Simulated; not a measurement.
Consider interstitial Li in zinc-blende ZnSe, charge state +1. These are PBE, PAW (plane waves to 420 eV) values and carry that method's errors.

Settings: 64 host sites, the relaxed PBE lattice, one k-point at (0.250, 0.250, 0.250), smearing 0.01 eV, spin-restricted, no image-charge correction. Energies are static. The charge state is imposed; whether it is stable for some Fermi level was not computed. Sites that were not tried may lie lower.

Barriers: single points on a 2×2×2 k-point mesh shifted by half a step at the bands' geometries.

The step: a direct jump of one Li atom. Atoms about the jump, Cartesian Å from the middle of the jump, before and after:

```json
[
 {"atom": "Li1", "x0": "-0.72", "y0": "-0.72", "z0": "0.71", "x1": "0.72", "y1": "0.72", "z1": "-0.71"},
 {"atom": "Se2", "x0": "-2.15", "y0": "0.73", "z0": "-0.73", "x1": "-2.11", "y1": "0.72", "z1": "-0.71"},
 {"atom": "Se3", "x0": "0.74", "y0": "-2.16", "z0": "-0.72", "x1": "0.72", "y1": "-2.11", "z1": "-0.71"},
 {"atom": "Se4", "x0": "0.73", "y0": "0.74", "z0": "2.16", "x1": "0.72", "y1": "0.72", "z1": "2.12"},
 {"atom": "Zn5", "x0": "2.24", "y0": "-0.71", "z0": "0.72", "x1": "2.26", "y1": "-0.81", "z1": "0.82"},
 {"atom": "Zn6", "x0": "-0.72", "y0": "2.23", "z0": "0.72", "x1": "-0.81", "y1": "2.26", "z1": "0.82"},
 {"atom": "Zn7", "x0": "-0.71", "y0": "-0.72", "z0": "-2.23", "x1": "-0.81", "y1": "-0.81", "z1": "-2.25"}
]
```

Give the saddle-point geometry and the barrier.


```
atom      x      y      z
----  -----  -----  -----
Li1    0.02   0.02  -0.02
Se2   -2.17   0.75  -0.73
Se3    0.74  -2.16  -0.73
Se4    0.74   0.75   2.17
Zn5    2.34  -0.78   0.79
Zn6   -0.79   2.34   0.79
Zn7   -0.79  -0.79  -2.34
```
It lies 0.41 eV above the start and 0.26 eV above the end. The saddle point's order was not checked, and it lies on a symmetry element of the cell, where a band can be held.
